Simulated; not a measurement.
Cell of In-slab on MoSe2 (a run towards one local minimum of the spacing) (MoSe2 trigonal-prismatic (1H); the planes next to the gap being Se below and In above; facing atoms over hollows or bridges; layers strained to one cell), with its geometry taken from a PBE+D3(BJ) run:

```
CELL_PARAMETERS angstrom
      3.28228     0.00000     0.00000
     -1.64114     2.84254     0.00000
      0.00000     0.00000    32.38100
ATOMIC_POSITIONS crystal
  Se 0.66667 0.33333 0.27765
  Mo 0.33333 0.66667 0.32939
  Se 0.66667 0.33333 0.38136
  In 0.00000 0.00000 0.47123
  In 0.66667 0.33333 0.55563
  In 0.33333 0.66667 0.63725
  In 0.00000 0.00000 0.72143
```

The numbers are results of r2SCAN (plane waves to 500 eV, PAW), not measurements. Scalar-relativistic, without spin–orbit coupling; the runs are not spin-polarised. Its k-point mesh 15×15×1, Fermi–Dirac width 0.05 eV. A dipole correction is on.

Q: Give the plane-averaged electrostatic potential energy of an electron along the normal (the smooth PAW potential), about its mean over the cell, from 5 Å under the lowest atom to 5 Å over the highest.

A: 
```json
[
 {"z (Å)": "4.048", "V (eV)": "5.37"},
 {"z (Å)": "4.317", "V (eV)": "5.37"},
 {"z (Å)": "4.452", "V (eV)": "5.37"},
 {"z (Å)": "4.722", "V (eV)": "5.37"},
 {"z (Å)": "4.857", "V (eV)": "5.37"},
 {"z (Å)": "5.127", "V (eV)": "5.37"},
 {"z (Å)": "5.262", "V (eV)": "5.37"},
 {"z (Å)": "5.532", "V (eV)": "5.37"},
 {"z (Å)": "5.667", "V (eV)": "5.37"},
 {"z (Å)": "5.937", "V (eV)": "5.36"},
 {"z (Å)": "6.071", "V (eV)": "5.36"},
 {"z (Å)": "6.341", "V (eV)": "5.35"},
 {"z (Å)": "6.476", "V (eV)": "5.34"},
 {"z (Å)": "6.746", "V (eV)": "5.31"},
 {"z (Å)": "6.881", "V (eV)": "5.28"},
 {"z (Å)": "7.151", "V (eV)": "5.17"},
 {"z (Å)": "7.286", "V (eV)": "5.06"},
 {"z (Å)": "7.556", "V (eV)": "4.65"},
 {"z (Å)": "7.690", "V (eV)": "4.28"},
 {"z (Å)": "7.960", "V (eV)": "2.85"},
 {"z (Å)": "8.095", "V (eV)": "1.40"},
 {"z (Å)": "8.365", "V (eV)": "-2.10"},
 {"z (Å)": "8.500", "V (eV)": "-3.20"},
 {"z (Å)": "8.770", "V (eV)": "-4.27"},
 {"z (Å)": "8.905", "V (eV)": "-4.52"},
 {"z (Å)": "9.175", "V (eV)": "-4.83"},
 {"z (Å)": "9.310", "V (eV)": "-4.97"},
 {"z (Å)": "9.579", "V (eV)": "-5.21"},
 {"z (Å)": "9.714", "V (eV)": "-5.31"},
 {"z (Å)": "9.984", "V (eV)": "-7.34"},
 {"z (Å)": "10.119", "V (eV)": "-9.81"},
 {"z (Å)": "10.389", "V (eV)": "-14.94"},
 {"z (Å)": "10.524", "V (eV)": "-16.57"},
 {"z (Å)": "10.794", "V (eV)": "-16.70"},
 {"z (Å)": "10.929", "V (eV)": "-15.19"},
 {"z (Å)": "11.198", "V (eV)": "-10.16"},
 {"z (Å)": "11.333", "V (eV)": "-7.62"},
 {"z (Å)": "11.603", "V (eV)": "-5.38"},
 {"z (Å)": "11.738", "V (eV)": "-5.28"},
 {"z (Å)": "12.008", "V (eV)": "-5.08"},
 {"z (Å)": "12.278", "V (eV)": "-4.82"},
 {"z (Å)": "12.413", "V (eV)": "-4.67"},
 {"z (Å)": "12.683", "V (eV)": "-4.11"},
 {"z (Å)": "12.817", "V (eV)": "-3.55"},
 {"z (Å)": "13.087", "V (eV)": "-1.12"},
 {"z (Å)": "13.222", "V (eV)": "0.65"},
 {"z (Å)": "13.492", "V (eV)": "2.80"},
 {"z (Å)": "13.627", "V (eV)": "3.12"},
 {"z (Å)": "13.897", "V (eV)": "2.89"},
 {"z (Å)": "14.032", "V (eV)": "2.37"},
 {"z (Å)": "14.302", "V (eV)": "0.27"},
 {"z (Å)": "14.437", "V (eV)": "-1.65"},
 {"z (Å)": "14.706", "V (eV)": "-6.27"},
 {"z (Å)": "14.841", "V (eV)": "-8.27"},
 {"z (Å)": "15.111", "V (eV)": "-10.67"},
 {"z (Å)": "15.246", "V (eV)": "-11.01"},
 {"z (Å)": "15.516", "V (eV)": "-10.02"},
 {"z (Å)": "15.651", "V (eV)": "-8.66"},
 {"z (Å)": "15.921", "V (eV)": "-4.54"},
 {"z (Å)": "16.056", "V (eV)": "-2.25"},
 {"z (Å)": "16.325", "V (eV)": "0.98"},
 {"z (Å)": "16.460", "V (eV)": "1.68"},
 {"z (Å)": "16.730", "V (eV)": "1.89"},
 {"z (Å)": "16.865", "V (eV)": "1.43"},
 {"z (Å)": "17.135", "V (eV)": "-1.21"},
 {"z (Å)": "17.270", "V (eV)": "-3.41"},
 {"z (Å)": "17.540", "V (eV)": "-7.85"},
 {"z (Å)": "17.675", "V (eV)": "-9.50"},
 {"z (Å)": "17.944", "V (eV)": "-11.06"},
 {"z (Å)": "18.079", "V (eV)": "-10.99"},
 {"z (Å)": "18.349", "V (eV)": "-9.13"},
 {"z (Å)": "18.484", "V (eV)": "-7.34"},
 {"z (Å)": "18.754", "V (eV)": "-2.83"},
 {"z (Å)": "18.889", "V (eV)": "-0.76"},
 {"z (Å)": "19.159", "V (eV)": "1.43"},
 {"z (Å)": "19.294", "V (eV)": "1.71"},
 {"z (Å)": "19.564", "V (eV)": "0.96"},
 {"z (Å)": "19.698", "V (eV)": "-0.25"},
 {"z (Å)": "19.968", "V (eV)": "-4.47"},
 {"z (Å)": "20.103", "V (eV)": "-6.74"},
 {"z (Å)": "20.373", "V (eV)": "-10.07"},
 {"z (Å)": "20.643", "V (eV)": "-11.12"},
 {"z (Å)": "20.778", "V (eV)": "-10.80"},
 {"z (Å)": "21.048", "V (eV)": "-8.39"},
 {"z (Å)": "21.183", "V (eV)": "-6.39"},
 {"z (Å)": "21.452", "V (eV)": "-1.80"},
 {"z (Å)": "21.587", "V (eV)": "0.06"},
 {"z (Å)": "21.857", "V (eV)": "1.80"},
 {"z (Å)": "21.992", "V (eV)": "1.97"},
 {"z (Å)": "22.262", "V (eV)": "1.16"},
 {"z (Å)": "22.397", "V (eV)": "0.02"},
 {"z (Å)": "22.667", "V (eV)": "-4.04"},
 {"z (Å)": "22.802", "V (eV)": "-6.32"},
 {"z (Å)": "23.071", "V (eV)": "-9.78"},
 {"z (Å)": "23.206", "V (eV)": "-10.68"},
 {"z (Å)": "23.476", "V (eV)": "-10.77"},
 {"z (Å)": "23.611", "V (eV)": "-9.97"},
 {"z (Å)": "23.881", "V (eV)": "-6.65"},
 {"z (Å)": "24.016", "V (eV)": "-4.37"},
 {"z (Å)": "24.286", "V (eV)": "0.07"},
 {"z (Å)": "24.421", "V (eV)": "1.54"},
 {"z (Å)": "24.691", "V (eV)": "3.18"},
 {"z (Å)": "24.825", "V (eV)": "3.67"},
 {"z (Å)": "25.095", "V (eV)": "4.27"},
 {"z (Å)": "25.230", "V (eV)": "4.44"},
 {"z (Å)": "25.500", "V (eV)": "4.66"},
 {"z (Å)": "25.635", "V (eV)": "4.72"},
 {"z (Å)": "25.905", "V (eV)": "4.79"},
 {"z (Å)": "26.040", "V (eV)": "4.82"},
 {"z (Å)": "26.310", "V (eV)": "4.84"},
 {"z (Å)": "26.444", "V (eV)": "4.85"},
 {"z (Å)": "26.714", "V (eV)": "4.86"},
 {"z (Å)": "26.849", "V (eV)": "4.86"},
 {"z (Å)": "27.119", "V (eV)": "4.86"},
 {"z (Å)": "27.254", "V (eV)": "4.87"},
 {"z (Å)": "27.524", "V (eV)": "4.87"},
 {"z (Å)": "27.659", "V (eV)": "4.87"},
 {"z (Å)": "27.929", "V (eV)": "4.87"},
 {"z (Å)": "28.064", "V (eV)": "4.87"},
 {"z (Å)": "28.333", "V (eV)": "4.87"}
]
```
